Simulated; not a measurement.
A structure of fcc Al (1 1 0) on tetragonal BaTiO3 (1 1 0) (film strained to the substrate, faces as cut) off equilibrium:

```xyz
39
Lattice="5.6367 0.0000 -0.0120 0.0000 4.2023 0.0515 -0.5254 1.0217 26.1838" Properties=species:S:1:pos:R:3 pbc="T T T"
Ba     1.2034     0.4058     1.1400
Ti     4.0235     2.5640     1.3166
O      4.0205     4.4326     1.2671
Ba     4.0311     4.5376     4.1007
Ti     1.2138     2.5012     4.0529
O      1.2108     4.3482     4.1049
O      2.5924     2.3829     2.6163
O      5.4588     2.3830     2.6083
Ba     1.2214     4.4646     6.9271
Ti     4.0400     2.4299     6.8882
O      4.0386     4.2709     6.9298
O      5.4315     2.2836     5.4812
O      2.6341     2.2861     5.4865
Ba     4.0514     4.4163     9.7396
Ti     1.2306     2.3756     9.7379
O      1.2358     4.2178     9.7570
O      2.6442     2.2180     8.3219
O      5.4491     2.2221     8.3164
Ba     1.2555     4.3599    12.6539
Ti     4.0715     2.3219    12.4591
O      4.0763     4.2020    12.5656
O     -0.1284     2.1844    11.1903
O      2.6254     2.1901    11.1970
Al     4.7622     4.3416    16.3207
Al     1.9864     4.3440    16.3298
Al     0.4957     2.2443    15.1951
Al     3.3376     2.2350    15.1092
Al     2.0679     4.4132    19.1981
Al     4.8787     4.4139    19.1844
Al     3.4750     2.3120    17.9227
Al     0.6584     2.3363    17.9597
Al     4.8922     4.2772    21.9868
Al     2.0657     4.2739    21.9967
Al     0.6593     2.2319    20.7642
Al     3.4785     2.2373    20.7568
Al     2.1004     3.7346    24.8467
Al     4.8657     3.7353    24.8387
Al     3.4805     1.6786    23.7167
Al     0.6624     1.6928    23.7368
```

Level of theory: PBE (plane waves to 420 eV, PAW). Spin–orbit coupling is left out; the runs are not spin-polarised. Its k-point mesh 6×7×1, Fermi–Dirac width 0.05 eV.

**Question.** What forces act on the atoms (eV/Å, in the order given), and what is the pressure?

**Answer.** 
| atom | Fx | Fy | Fz |
|---|---|---|---|
| Ba1 | -0.003 | 0.134 | 0.332 |
| Ti2 | 0.006 | 0.892 | 0.943 |
| O3 | 0.005 | -0.449 | -0.001 |
| Ba4 | -0.002 | -0.011 | 0.259 |
| Ti5 | -0.009 | 0.281 | 0.878 |
| O6 | 0.003 | -0.134 | -0.269 |
| O7 | 0.132 | -0.193 | -0.593 |
| O8 | -0.140 | -0.178 | -0.598 |
| Ba9 | 0.004 | 0.012 | -0.016 |
| Ti10 | -0.010 | 0.255 | -0.009 |
| O11 | 0.007 | -0.107 | -0.019 |
| O12 | 0.178 | 0.001 | -0.331 |
| O13 | -0.155 | 0.003 | -0.314 |
| Ba14 | 0.019 | -0.025 | -0.322 |
| Ti15 | -0.082 | 0.273 | -1.005 |
| O16 | 0.010 | -0.072 | 0.301 |
| O17 | -0.156 | -0.009 | 0.377 |
| O18 | 0.181 | -0.003 | 0.350 |
| Ba19 | 0.147 | 0.000 | -0.373 |
| Ti20 | -0.088 | 0.831 | -1.381 |
| O21 | 0.012 | -0.512 | 0.074 |
| O22 | 0.016 | -0.201 | 0.608 |
| O23 | 0.422 | -0.098 | 0.811 |
| Al24 | 0.104 | -0.010 | 0.322 |
| Al25 | -0.158 | -0.013 | 0.295 |
| Al26 | -0.099 | -0.063 | 0.063 |
| Al27 | -0.170 | -0.072 | 0.079 |
| Al28 | -0.022 | 0.005 | 0.061 |
| Al29 | -0.019 | 0.006 | 0.085 |
| Al30 | -0.041 | -0.035 | -0.192 |
| Al31 | -0.065 | -0.095 | -0.217 |
| Al32 | -0.024 | -0.219 | 0.182 |
| Al33 | 0.005 | -0.214 | 0.204 |
| Al34 | -0.004 | -0.024 | -0.073 |
| Al35 | -0.010 | -0.046 | -0.077 |
| Al36 | -0.071 | -0.079 | 0.071 |
| Al37 | 0.070 | -0.085 | 0.102 |
| Al38 | 0.000 | 0.176 | -0.281 |
| Al39 | 0.006 | 0.078 | -0.327 |

Pressure: -0.59 GPa.
